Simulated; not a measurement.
Rh: energy against strain

Rh (fcc, Fm-3m, 14.068 Å³/atom at rest) under an equal strain ε in the (001) plane with the normal axis free, as in a coherent film. PBE in a plane-wave DFT program (PAW, default set), 420 eV, 29×29×29 Γ-centred mesh, Fermi-Dirac smearing 0.10 eV; ions are relaxed within the symmetry of each cell.

Here s stands for strain and y for E less E0.

```csv
strain (%),E less E0 (meV/atom)
-3.00,?
-1.50,8.30
-1.00,3.46
-0.50,0.73
0.00,0.00
0.50,1.17
1.00,4.14
1.50,8.81
```

The 7 complete rows are fitted with a parabola, y against s. Least squares gives y = -0.001 + 0.2379·s + 3.8024·s². Residuals (row less fit): 0.102, -0.103, -0.101, 0.001, 0.101, 0.101, -0.101; standard error 0.125 (degrees of freedom: 4). Twice the quadratic coefficient over the volume, 2 × 3.8024 meV × 10⁴ × 0.1602 / 14.068 Å³, is twice the biaxial elastic modulus of this plane = 866 ± 12 GPa.

Question: Estimate the missing y (s = -3.00); what did the run itself give?

Answer: y = -0.001 + 0.2379 × (-3.0) + 3.8024 × (-3.0)² = 33.507 meV/atom. The calculation gives 36.51 meV/atom, 3.003 meV/atom above the prediction (8.2 % of the range of y in the table). The row lies outside the fitted rows, so this is an extrapolation. From the scatter of the fitted rows alone, a prediction at this place has a standard error of 0.476 meV/atom, so the miss is 6.3 times that.

One order more, fitted to all 13 runs of the series, follows each within 0.01, so the miss is the next term of a smooth law. In a metal these values are sensitive to mesh and smearing; energies are taken to zero smearing, stresses follow the free energy. Rows are the converged runs of the series near zero and its far end; series whose fitted rows scatter by over a few per cent of the range, as at a crossing or softening among them, aren't shown in this form. Most that stay on the fit to the last digits aren't either.
